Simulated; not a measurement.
# Carrier properties of WO3 (Pm-3m)

Here is the system:

```xyz
4
Lattice="3.7964 0.0000 0.0000 0.0000 3.7964 0.0000 0.0000 0.0000 3.7964" Properties=species:S:1:pos:R:3 pbc="T T T"
W      0.0000     0.0000     0.0000
O      0.0000     0.0000     1.8982
O      1.8982     0.0000     0.0000
O      0.0000     1.8982     0.0000
```

Method: r2SCAN with spin-orbit coupling, rigid bands (plane waves, PAW). Cell: cell and atoms relaxed with r2SCAN.

```
Property                                                                                                                                                      Value
---------------------------------------------------------------------------------------------------------------------------------------  --------------------------
band gap                                                                                                                                                    0.75 eV
electron conductivity mass (300 K, dilute)                                                                                                                  0.30 mₑ
hole conductivity mass (300 K, dilute)                                                                                                                      1.94 mₑ
effective density of states N_c (300 K)                                                                                                                 9.1e18 cm⁻³
effective density of states N_v (300 K)                                                                                                                 6.6e20 cm⁻³
density-of-states mass, electrons                                                                                                                           0.51 mₑ
density-of-states mass, holes                                                                                                                                8.9 mₑ
Seebeck coefficient, n-type 1e19 cm⁻³, 300 K                                                                                                              -228 μV/K
best n-type power factor at 300 K for τ = 10 fs (best axis; densities from 1e16 to 1e21 cm⁻³ tried, whether or not they can be reached)  22 μW/(cm·K²) at 3e20 cm⁻³
Seebeck coefficient, p-type 1e19 cm⁻³, 300 K                                                                                                               568 μV/K
```

Rigid bands; masses and Seebeck coefficients take one relaxation time τ for all states and one kind of carrier; polarons and phonon drag are left out.

WO3 (Pm-3m) is not the form stable at room temperature and pressure; it is a metastable, high-pressure, high- or low-temperature or hypothetical form.
